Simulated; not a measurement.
Starting geometry of a relaxation of a model of amorphous Si24Al6Y6O48N12, as a machine-learned potential (CHGNet) left it. It is a model cell: composition and starting density were chosen by hand, and all elements were melted together.

```
CELL_PARAMETERS angstrom
     10.61570     0.00000     0.00000
      0.00000    10.61570     0.00000
      0.00000     0.00000    10.61570
ATOMIC_POSITIONS crystal
  Si 0.63195 0.10149 0.83603
  Si 0.20585 0.16005 0.13947
  Si 0.69276 0.30799 0.37251
  Si 0.23364 0.68507 0.11246
  Si 0.26960 0.89601 0.18120
  Si 0.08196 0.00422 0.34838
  Si 0.65450 0.29225 0.63237
  Si 0.82457 0.09683 0.04866
  Si 0.97485 0.94614 0.67316
  Si 0.64040 0.77582 0.36377
  Si 0.42335 0.72881 0.55037
  Si 0.12777 0.58449 0.88684
  Si 0.40451 0.52763 0.94197
  Si 0.14699 0.18429 0.59867
  Si 0.80652 0.87938 0.87534
  Si 0.83795 0.37608 0.11727
  Si 0.22199 0.34975 0.35426
  Si 0.08281 0.57474 0.35031
  Si 0.43857 0.04070 0.01319
  Si 0.85829 0.60963 0.94116
  Si 0.53199 0.10500 0.46825
  Si 0.05345 0.31811 0.95163
  Si 0.63619 0.04835 0.23312
  Si 0.27120 0.95921 0.47165
  Al 0.69403 0.90834 0.62053
  Al 0.91285 0.80087 0.44508
  Al 0.79806 0.55189 0.34657
  Al 0.32177 0.21596 0.86295
  Al 0.15569 0.72968 0.60362
  Al 0.04052 0.08676 0.88560
  Y  0.69633 0.61985 0.65012
  Y  0.42279 0.86119 0.79755
  Y  0.98724 0.47280 0.63875
  Y  0.38446 0.39166 0.60085
  Y  0.48269 0.53754 0.28661
  Y  0.58327 0.72422 0.06664
  O  0.48755 0.72923 0.40824
  O  0.08136 0.41900 0.34536
  O  0.99213 0.37273 0.08340
  O  0.36648 0.76004 0.16585
  O  0.26472 0.22545 0.70447
  O  0.95575 0.90615 0.83295
  O  0.95211 0.92703 0.34636
  O  0.75538 0.28135 0.51674
  O  0.78116 0.04278 0.18536
  O  0.37858 0.39521 0.86349
  O  0.23995 0.26967 0.48405
  O  0.57781 0.99264 0.74329
  O  0.82968 0.53163 0.51544
  O  0.13767 0.64131 0.74585
  O  0.09512 0.43573 0.85644
  O  0.09170 0.11206 0.23550
  O  0.12381 0.60167 0.49710
  O  0.26158 0.28147 0.22114
  O  0.38888 0.05550 0.44468
  O  0.94618 0.65015 0.33320
  O  0.47827 0.52128 0.07942
  O  0.74035 0.80852 0.75695
  O  0.60666 0.89703 0.26833
  O  0.60723 0.98410 0.50660
  O  0.50878 0.16248 0.91389
  O  0.16328 0.82139 0.09051
  O  0.49669 0.89532 0.98672
  O  0.17671 0.61297 0.23475
  O  0.84400 0.56337 0.79548
  O  0.53868 0.77055 0.64317
  O  0.79257 0.50835 0.03862
  O  0.03532 0.28790 0.60559
  O  0.79238 0.75264 0.97713
  O  0.37227 0.59541 0.59841
  O  0.69712 0.21785 0.75899
  O  0.96298 0.23502 0.86380
  O  0.32799 0.45514 0.38543
  O  0.33275 0.03818 0.88124
  O  0.83944 0.00108 0.63139
  O  0.08127 0.05865 0.72091
  O  0.48328 0.64864 0.87980
  O  0.58087 0.41001 0.40251
  O  0.54370 0.08739 0.12130
  O  0.00770 0.63776 0.96865
  O  0.52247 0.21813 0.57816
  O  0.96852 0.05258 0.03001
  O  0.59674 0.43016 0.66652
  O  0.78180 0.24777 0.05064
  N  0.31244 0.03840 0.12430
  N  0.25518 0.59358 0.98302
  N  0.74226 0.02045 0.92707
  N  0.21436 0.90328 0.32988
  N  0.67315 0.65172 0.26674
  N  0.30079 0.83442 0.57584
  N  0.17833 0.21480 0.98311
  N  0.74363 0.78293 0.48674
  N  0.79363 0.38825 0.27085
  N  0.61517 0.16587 0.34209
  N  0.13854 0.05119 0.49644
  N  0.01285 0.81901 0.58686
```

The numbers are results of PBE, scalar-relativistic without spin-orbit coupling (plane waves to 420 eV, PAW), not measurements. Sampling: the zone centre alone; Fermi-Dirac width 0.02 eV; no spin polarisation. The cell may change its volume and shape.

Bonds are counted up to Si-Si 2.60 Å, Si-Al 2.55 Å, Si-Y 3.09 Å, Si-O 1.98 Å, Si-N 2.04 Å, Al-Al 2.66 Å, Al-Y 3.20 Å, Al-O 2.24 Å, Al-N 2.26 Å, Y-Y 3.74 Å, Y-O 2.88 Å, Y-N 2.88 Å, O-O 1.58 Å, O-N 1.64 Å, N-N 1.70 Å. Two cations that share two anions don't count as bonded, nor two that share one unless they lie closer than Si-Si 2.38 Å, Si-Al 2.48 Å, Si-Y 3.01 Å, Al-Al 2.59 Å, Al-Y 3.11 Å, Y-Y 3.64 Å.

### Question
What does the relaxation do?

### Answer
The energy falls by 15 meV/atom in 47 steps, and the largest force component goes from 0.54 to 0.012 eV/Å. Self-consistency was reached. The volume changes by +3.2 %, to 1235.1 Å³ (the energy change holds a step of up to some meV/atom where a fresh plane-wave basis is taken at the new cell). Stress components of up to 0.0 GPa stay. Mean coordination at one set of cut-offs (metal atoms count anions alone where O, N, F or Cl are present): Si 4.04 to 4.04, Al 4.67 to 4.17, Y 6.17 to 6.17, O 2.54 to 2.50, N 3.33 to 3.25.

### Question
How do the atoms move (Å, apart from the cell's own change and a common shift)?

### Answer

| atom | dx | dy | dz |
|---|---|---|---|
| Y32 | 0.05 | 0.97 | -0.80 |
| O79 | -0.03 | -1.08 | -0.03 |
| O63 | -0.49 | 0.10 | -0.69 |
| O74 | 0.40 | 0.70 | -0.19 |
| O61 | 0.56 | -0.07 | 0.53 |
| Y36 | -0.44 | 0.39 | -0.48 |
| O42 | -0.17 | -0.60 | -0.03 |
| O76 | 0.06 | -0.45 | 0.34 |
| Y34 | 0.18 | 0.05 | -0.48 |
| Al28 | -0.30 | 0.35 | -0.18 |
| O48 | 0.38 | 0.29 | 0.04 |
| Si14 | 0.11 | 0.34 | -0.32 |
| N89 | 0.22 | -0.24 | 0.31 |
| Y35 | 0.39 | -0.12 | -0.16 |
| Si1 | 0.36 | 0.13 | 0.21 |
| O78 | -0.24 | -0.36 | -0.05 |
| O57 | -0.28 | 0.30 | 0.04 |
| Si17 | 0.14 | 0.25 | -0.29 |
| O60 | -0.23 | -0.18 | 0.28 |
| Si23 | -0.03 | -0.40 | -0.01 |
| O59 | 0.09 | -0.26 | 0.28 |
| O47 | 0.05 | 0.19 | -0.33 |
| O37 | 0.15 | -0.29 | 0.20 |
| O73 | 0.12 | 0.22 | -0.28 |
| O66 | -0.31 | -0.06 | 0.20 |
| O77 | 0.21 | -0.28 | -0.10 |
| O54 | 0.10 | 0.18 | -0.30 |
| Y31 | -0.21 | 0.00 | 0.29 |
| O58 | -0.31 | 0.01 | 0.12 |
| O41 | -0.09 | 0.21 | -0.24 |
| Si10 | 0.12 | -0.20 | 0.23 |
| Si9 | 0.05 | -0.25 | 0.20 |
| O38 | 0.16 | 0.09 | -0.26 |
| O40 | -0.03 | 0.24 | -0.18 |
| N94 | -0.06 | -0.29 | -0.03 |
| Al27 | 0.11 | -0.11 | 0.25 |
| O75 | 0.18 | -0.11 | 0.20 |
| O64 | -0.01 | 0.29 | 0.01 |
| O71 | 0.06 | 0.25 | 0.12 |
| N85 | 0.06 | 0.18 | -0.20 |
| O49 | -0.10 | -0.08 | 0.24 |
| O69 | -0.22 | -0.11 | 0.08 |
| Si3 | -0.12 | -0.21 | 0.00 |
| O45 | -0.06 | -0.23 | -0.01 |
| O55 | 0.00 | -0.03 | 0.24 |
| O44 | -0.20 | -0.13 | -0.02 |
| O70 | -0.22 | -0.09 | 0.01 |
| Si5 | 0.04 | 0.20 | -0.12 |
| O84 | 0.08 | -0.16 | 0.15 |
| N87 | 0.22 | -0.06 | 0.01 |
| Si19 | 0.09 | 0.08 | -0.18 |
| Al25 | 0.17 | 0.10 | 0.08 |
| N86 | -0.05 | 0.18 | -0.11 |
| N88 | 0.06 | 0.19 | -0.08 |
| O81 | -0.01 | -0.15 | 0.15 |
| Si15 | -0.07 | -0.19 | 0.02 |
| O68 | 0.05 | 0.15 | -0.12 |
| Si8 | 0.09 | -0.15 | 0.08 |
| O62 | 0.05 | 0.18 | -0.03 |
| N93 | -0.08 | -0.13 | 0.11 |
| O52 | 0.15 | 0.12 | 0.01 |
| Y33 | -0.13 | 0.11 | 0.07 |
| O43 | 0.13 | 0.10 | 0.08 |
| Si4 | -0.01 | 0.18 | -0.05 |
| N92 | 0.06 | 0.05 | 0.17 |
| Si21 | 0.00 | -0.16 | 0.09 |
| O56 | 0.04 | -0.09 | 0.15 |
| Si2 | 0.04 | 0.12 | -0.12 |
| Si11 | -0.10 | -0.10 | 0.10 |
| O67 | 0.00 | -0.14 | 0.10 |
| N95 | 0.06 | 0.15 | 0.03 |
| O46 | -0.09 | 0.00 | 0.14 |
| O83 | -0.14 | -0.03 | -0.08 |
| N91 | -0.14 | 0.02 | -0.07 |
| O50 | -0.15 | -0.03 | 0.00 |
| Si6 | 0.08 | 0.13 | 0.02 |
| Si20 | -0.08 | -0.05 | 0.12 |
| O65 | -0.12 | -0.01 | 0.09 |
| O80 | -0.12 | -0.05 | 0.07 |
| Si7 | -0.10 | -0.04 | 0.09 |
| Al30 | 0.06 | 0.08 | 0.09 |
| N96 | 0.07 | -0.08 | -0.06 |
| N90 | -0.06 | -0.02 | -0.10 |
| Si16 | -0.04 | -0.08 | 0.08 |
| O39 | -0.09 | 0.00 | 0.08 |
| O82 | 0.05 | -0.08 | 0.06 |
| O53 | -0.02 | -0.10 | -0.01 |
| Si12 | -0.08 | 0.06 | 0.03 |
| Al26 | 0.03 | 0.07 | 0.06 |
| Si22 | -0.08 | 0.05 | 0.04 |
| Si13 | -0.07 | 0.06 | 0.00 |
| Si18 | 0.04 | 0.07 | -0.02 |
| Al29 | 0.00 | -0.07 | -0.02 |
| O51 | 0.02 | 0.01 | 0.06 |
| Si24 | -0.05 | 0.01 | -0.02 |
| O72 | 0.02 | 0.00 | 0.02 |
